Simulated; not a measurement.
A structure of ZrN(111), Zr-ended-slab on graphene (a run towards one local minimum of the spacing) (the planes next to the gap being C below and Zr above; layers strained to one cell) off equilibrium:

```yaml
crystal:
  lattice:
    - [6.52394, 0.00000, 0.00000]
    - [-3.26197, 5.64990, 0.00000]
    - [0.00000, 0.00000, 28.53300]
  atoms:
    - { symbol: C, position: [0.19048, 0.23809, 0.31542] }
    - { symbol: C, position: [0.33333, 0.66667, 0.31542] }
    - { symbol: C, position: [0.47619, 0.09524, 0.31542] }
    - { symbol: C, position: [0.61905, 0.52381, 0.31542] }
    - { symbol: C, position: [0.76190, 0.95238, 0.31542] }
    - { symbol: C, position: [0.90476, 0.38095, 0.31542] }
    - { symbol: C, position: [0.04762, 0.80952, 0.31542] }
    - { symbol: C, position: [0.23810, 0.04762, 0.31542] }
    - { symbol: C, position: [0.38095, 0.47619, 0.31542] }
    - { symbol: C, position: [0.52381, 0.90476, 0.31542] }
    - { symbol: C, position: [0.66667, 0.33333, 0.31542] }
    - { symbol: C, position: [0.80952, 0.76190, 0.31542] }
    - { symbol: C, position: [0.95238, 0.19048, 0.31542] }
    - { symbol: C, position: [0.09524, 0.61905, 0.31542] }
    - { symbol: Zr, position: [0.50000, 0.50000, 0.40655] }
    - { symbol: Zr, position: [0.50000, 0.00000, 0.40655] }
    - { symbol: Zr, position: [0.00000, 0.50000, 0.40655] }
    - { symbol: Zr, position: [0.00000, 0.00000, 0.40655] }
    - { symbol: N, position: [0.66667, 0.33333, 0.45288] }
    - { symbol: N, position: [0.66667, 0.83333, 0.45288] }
    - { symbol: N, position: [0.16667, 0.33333, 0.45288] }
    - { symbol: N, position: [0.16667, 0.83333, 0.45288] }
    - { symbol: Zr, position: [0.33333, 0.16667, 0.49922] }
    - { symbol: Zr, position: [0.33333, 0.66667, 0.49922] }
    - { symbol: Zr, position: [0.83333, 0.16667, 0.49922] }
    - { symbol: Zr, position: [0.83333, 0.66667, 0.49922] }
    - { symbol: N, position: [0.50000, 0.50000, 0.54556] }
    - { symbol: N, position: [0.50000, 0.00000, 0.54556] }
    - { symbol: N, position: [0.00000, 0.50000, 0.54556] }
    - { symbol: N, position: [0.00000, 0.00000, 0.54556] }
    - { symbol: Zr, position: [0.66667, 0.33333, 0.59189] }
    - { symbol: Zr, position: [0.66667, 0.83333, 0.59189] }
    - { symbol: Zr, position: [0.16667, 0.33333, 0.59189] }
    - { symbol: Zr, position: [0.16667, 0.83333, 0.59189] }
    - { symbol: N, position: [0.33333, 0.16667, 0.63823] }
    - { symbol: N, position: [0.33333, 0.66667, 0.63823] }
    - { symbol: N, position: [0.83333, 0.16667, 0.63823] }
    - { symbol: N, position: [0.83333, 0.66667, 0.63823] }
    - { symbol: Zr, position: [0.50000, 0.50000, 0.68457] }
    - { symbol: Zr, position: [0.50000, 0.00000, 0.68457] }
    - { symbol: Zr, position: [0.00000, 0.50000, 0.68457] }
    - { symbol: Zr, position: [0.00000, 0.00000, 0.68457] }
```

Computed with PBE+D3(BJ) (plane waves to 420 eV, PAW). No spin–orbit coupling. Its k-point mesh 6×6×1, Fermi–Dirac width 0.05 eV. A dipole correction is on.

**Question.** What forces act on the atoms (eV/Å, in the order given)?

**Answer.** 
```csv
atom,Fx,Fy,Fz
C1,0.028,-0.366,0.311
C2,0.000,0.000,0.851
C3,0.251,-0.321,0.168
C4,-0.404,-0.057,0.168
C5,0.303,0.207,0.311
C6,0.153,0.378,0.168
C7,-0.331,0.159,0.311
C8,-0.285,-0.025,0.277
C9,0.381,0.128,0.195
C10,-0.301,0.266,0.195
C11,0.000,0.000,0.884
C12,0.121,0.259,0.277
C13,0.164,-0.234,0.277
C14,-0.080,-0.394,0.195
Zr15,-0.104,-0.017,-0.008
Zr16,0.066,-0.081,-0.008
Zr17,0.037,0.098,-0.008
Zr18,0.000,0.000,-1.165
N19,0.000,0.000,-0.042
N20,0.063,-0.013,0.109
N21,-0.043,-0.048,0.109
N22,-0.020,0.061,0.109
Zr23,0.063,0.038,-0.946
Zr24,0.000,0.000,-1.162
Zr25,-0.065,0.036,-0.946
Zr26,0.002,-0.074,-0.946
N27,0.053,0.020,-0.052
N28,-0.044,0.036,-0.052
N29,-0.009,-0.056,-0.052
N30,0.000,0.000,-0.108
Zr31,0.000,0.000,1.143
Zr32,-0.011,0.003,1.032
Zr33,0.009,0.008,1.032
Zr34,0.002,-0.011,1.032
N35,0.014,0.005,0.177
N36,0.000,0.000,0.174
N37,-0.012,0.009,0.177
N38,-0.002,-0.015,0.177
Zr39,-0.012,0.008,-1.109
Zr40,-0.001,-0.015,-1.109
Zr41,0.013,0.007,-1.109
Zr42,0.000,0.000,-1.038
```
